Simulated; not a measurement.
α-quartz-type GeO2 (metastable phase): band gap by level of theory

No measured gap is used here.

| level (code) | value (eV) | cell (Å³/atom) |
|---|---|---|
| LDA+SOC | 3.27 (indirect) | 13.53 |
| BLYP | … | 13.53 |
| PBE-D4 | 3.32 | 13.58 |
| r²SCAN-D4 | 4.25 | 13.32 |
| r²SCAN+rVV10 | 4.19 | 13.18 |
| HSE06+SOC | … | 13.53 |
| PBE0 | 6.06 (indirect) | 13.53 |

Some entries are withheld; supply them.


- BLYP, value (eV): 3.45 (indirect)
- HSE06+SOC, value (eV): 5.32 (indirect)

Computed values are for a static lattice. Spin–orbit coupling is included only where a level's name says +SOC; with heavier elements it mostly lowers gaps and can invert bands.  PBE-D4, r²SCAN-D4, r²SCAN+rVV10: the gap is read on the k mesh or supercell of the run alone and can be too large. Values are at the measured cell (atoms relaxed with PBEsol); PBE-D4 at the level's own relaxed cell; r²SCAN-D4 at the level's own equilibrium cell; r²SCAN+rVV10 at the level's own equilibrium cell. Cutoffs and k meshes differ between the levels. The program's density-functional and Hartree–Fock values are scalar-relativistic unless marked +SOC, with PAW data made under PBE.
